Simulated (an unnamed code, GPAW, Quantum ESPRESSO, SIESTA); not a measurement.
## Code comparison for Co3Mo (Amm2, 4 atoms in the cell)

Self-consistent single point, at a second geometry (lattice scaled by 0.98). First geometry:

```yaml
crystal:
  lattice:
    - [8.23925, 0.00000, 0.00000]
    - [0.00000, 1.31646, 2.27350]
    - [0.00000, -1.31646, 2.27350]
  atoms:
    - { symbol: Co, position: [0.00000, 0.66704, 0.66704] }
    - { symbol: Co, position: [0.76402, 0.33298, 0.33298] }
    - { symbol: Co, position: [0.23598, 0.33298, 0.33298] }
    - { symbol: Mo, position: [0.50000, 0.66700, 0.66700] }
```

Shared settings, as the unnamed code writes them: kpoints.mp_grid.grid = 4 12 12; scf.occupations.method = gaussian; scf.occupations.width = 0.136 eV. Potentials and cutoffs stand in the table.

```
code                                                                                                                                 model  ΔF from the first geometry (meV/atom)  pressure (GPa)  largest force (eV/Å)       cutoff
----------------  ------------------------------------------------------------------------------------------------------------------------  -------------------------------------  --------------  --------------------  -----------
SIESTA            LDA PW92, numerical atomic orbitals DZP, PseudoDojo LDA standard norm-conserving potentials (rewritten from UPF to PSML)                                  -96.9          -15.00                 0.124  grid 300 Ry
unnamed                                                                                                LDA (PW92), PAW files made with PBE                                  -78.6          -10.88                 0.147       420 eV
Quantum ESPRESSO                                                                      LDA (PZ), PSlibrary ultrasoft (LDA) pseudopotentials                                  -75.9          -10.94                 0.143        55 Ry
GPAW                                                                         LDA (Perdew-Wang 92), GPAW PAW datasets LDA (gpaw-data 1.0.1)                                  -77.0          -10.67                 0.225       850 eV
```

For Quantum ESPRESSO (by 0.7 GPa) the energy change implies a higher mean pressure, against the two pressures, than for the other programs: a sign of finite-basis (Pulay) stress.

Size of the force on each atom (eV/Å): Sizes of forces hide their directions: on Co2 and Co3, SIESTA's forces point the opposite way to the unnamed code's.

| code | Co1 | Co2 | Co3 | Mo4 |
|---|---|---|---|---|
| SIESTA | 0.017 | 0.124 | 0.124 | 0.002 |
| unnamed code | 0.007 | 0.147 | 0.147 | 0.003 |
| Quantum ESPRESSO | 0.007 | 0.143 | 0.143 | 0.003 |
| GPAW | 0.007 | 0.225 | 0.225 | 0.003 |

No run is spin-polarised. A cobalt-rich alloy may be ferromagnetic, and magnetism was not tried here, so the energies, pressures and forces are those of a non-magnetic state.

The spread over the programs that give each value: ΔF from the first geometry within 21.0 meV/atom; pressure within 4.33 GPa; largest force within 0.101 eV/Å.

SIESTA uses small atom-centred bases, whose incompleteness enters pressures, forces and empty levels differently from a plane-wave cutoff. The unnamed code's pressure is given at a fixed set of plane waves, as the other plane-wave codes print theirs; with its correction for the finite basis it is -10.81 GPa. The same LDA comes in different parametrisations, which differ slightly. In the pressure, SIESTA (by 4.12) lies more than 1 GPa from the median of the plane-wave programs. In the force vectors, SIESTA (by 0.271) lies more than 0.08 eV/Å from the median of the plane-wave programs.

The starting cell comes from a database of computed structures (which also holds hypothetical and non-ambient phases and stackings), without a prior relaxation at this level. For this run, on top of that: lattice scaled by 0.98.

Left out of this page: Elk (not drawn, or without a comparable value).

Keys are those of the unnamed code.
